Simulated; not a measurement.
End structure of the (111)A surface of zinc-blende GaP, Ga-terminated, SH on every top atom (bottom of the slab: 3 H on 4 bottom sites):

```yaml
crystal:
  lattice:
    - [7.78845, 0.00000, 0.00000]
    - [-3.89423, 6.74500, 0.00000]
    - [0.00000, 0.00000, 30.50000]
  atoms:
    - { symbol: P, position: [0.00199, 0.99809, 0.31655] }
    - { symbol: P, position: [0.49661, 0.99812, 0.31656] }
    - { symbol: P, position: [0.00198, 0.50352, 0.31655] }
    - { symbol: P, position: [0.50013, 0.49989, 0.30257] }
    - { symbol: Ga, position: [0.34524, 0.18989, 0.33804] }
    - { symbol: Ga, position: [0.83358, 0.16661, 0.33870] }
    - { symbol: Ga, position: [0.34523, 0.65498, 0.33804] }
    - { symbol: Ga, position: [0.81025, 0.65494, 0.33804] }
    - { symbol: P, position: [0.33333, 0.16667, 0.41632] }
    - { symbol: P, position: [0.83333, 0.16667, 0.41632] }
    - { symbol: P, position: [0.33333, 0.66667, 0.41632] }
    - { symbol: P, position: [0.83333, 0.66667, 0.41632] }
    - { symbol: Ga, position: [0.16667, 0.33333, 0.44238] }
    - { symbol: Ga, position: [0.66667, 0.33333, 0.44238] }
    - { symbol: Ga, position: [0.16667, 0.83333, 0.44238] }
    - { symbol: Ga, position: [0.66667, 0.83333, 0.44238] }
    - { symbol: P, position: [0.16607, 0.33268, 0.52033] }
    - { symbol: P, position: [0.66662, 0.33271, 0.52033] }
    - { symbol: P, position: [0.16649, 0.83290, 0.52035] }
    - { symbol: P, position: [0.66665, 0.83322, 0.52033] }
    - { symbol: Ga, position: [0.00027, 0.99979, 0.54707] }
    - { symbol: Ga, position: [0.50040, 0.99981, 0.54706] }
    - { symbol: Ga, position: [0.00025, 0.49969, 0.54706] }
    - { symbol: Ga, position: [0.50026, 0.49975, 0.54687] }
    - { symbol: P, position: [0.99648, 0.99786, 0.62472] }
    - { symbol: P, position: [0.49648, 0.99788, 0.62470] }
    - { symbol: P, position: [0.99647, 0.49789, 0.62469] }
    - { symbol: P, position: [0.49646, 0.49787, 0.62456] }
    - { symbol: Ga, position: [0.32848, 0.16400, 0.65177] }
    - { symbol: Ga, position: [0.82840, 0.16388, 0.65182] }
    - { symbol: Ga, position: [0.32848, 0.66381, 0.65176] }
    - { symbol: Ga, position: [0.82827, 0.66378, 0.65177] }
    - { symbol: H, position: [0.99793, 0.00206, 0.26986] }
    - { symbol: H, position: [0.50447, 0.00209, 0.26987] }
    - { symbol: H, position: [0.99794, 0.49558, 0.26986] }
    - { symbol: S, position: [0.31026, 0.15460, 0.72614] }
    - { symbol: H, position: [0.51032, 0.25407, 0.73182] }
    - { symbol: S, position: [0.81034, 0.15443, 0.72620] }
    - { symbol: H, position: [0.01035, 0.25374, 0.73198] }
    - { symbol: S, position: [0.31089, 0.65461, 0.72614] }
    - { symbol: H, position: [0.51073, 0.75419, 0.73222] }
    - { symbol: S, position: [0.81039, 0.65458, 0.72615] }
    - { symbol: H, position: [0.01027, 0.75412, 0.73217] }
```

Set-up: 43 atoms, 14.3 Å thick at the start with caps and adatoms; mesh 3x3x1; 0.025 eV smearing; dipole correction on; 8 atoms held, the rest relaxed; no symmetry held; spin-polarised, no spin-orbit, no U. The slab shows no gap over 0.04 eV on its mesh. The starting moment vanished. It is one candidate, not shown to be the stable structure of the face.

### Question
What is the computed work function of the top face (unnamed code with PBE)?

### Answer
6.10 eV
